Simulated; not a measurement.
The starting structures come from a database of crystals and need not be the phases stable at ambient conditions.

 Where the default PAW files enter, the runs use the earlier of the program's two default sets.

Data:

```yaml
crystal:
  lattice:
    - [3.86348, 0.00000, 0.00000]
    - [-1.93174, 3.34587, 0.00000]
    - [0.00000, 0.00000, 6.34144]
  atoms:
    - { symbol: Al, position: [0.33333, 0.66667, 0.00007] }
    - { symbol: Al, position: [0.66667, 0.33333, 0.50007] }
    - { symbol: P, position: [0.33333, 0.66667, 0.37493] }
    - { symbol: P, position: [0.66667, 0.33333, 0.87493] }
```

Space group of this cell: P6_3mc, wurtzite. The cell is taken as given.

Level of theory: PBEsol (plane waves, PAW).

The current runs along the normal of the first two printed vectors; no spin-orbit coupling. Scaled by the factor s: all lengths (ions clamped). Meshes 12×12×6 and 12×12 across the current in all rows.

```json
[
 {"s": "0.98", "mean pressure (GPa)": "5.8", "slowest mid-gap decay constant κ (1/Å)": "?"},
 {"s": "1.00", "mean pressure (GPa)": "-0.1", "slowest mid-gap decay constant κ (1/Å)": "0.156"},
 {"s": "1.02", "mean pressure (GPa)": "-4.7", "slowest mid-gap decay constant κ (1/Å)": "0.146"}
]
```

Q: Take the slope of the slowest mid-gap decay constant κ against ln s from the two given rows, extrapolate to s = 0.98, and say what the run there gives.

A: Slope = (0.146 − 0.156) / ln 1.02 = -0.505 1/Å. The line gives 0.156 + (-0.505) × ln 0.98 = 0.166 1/Å. The run gives 0.164 1/Å, slightly under the line. The difference is only a few units of the last printed digit, so rounding leaves its size uncertain.
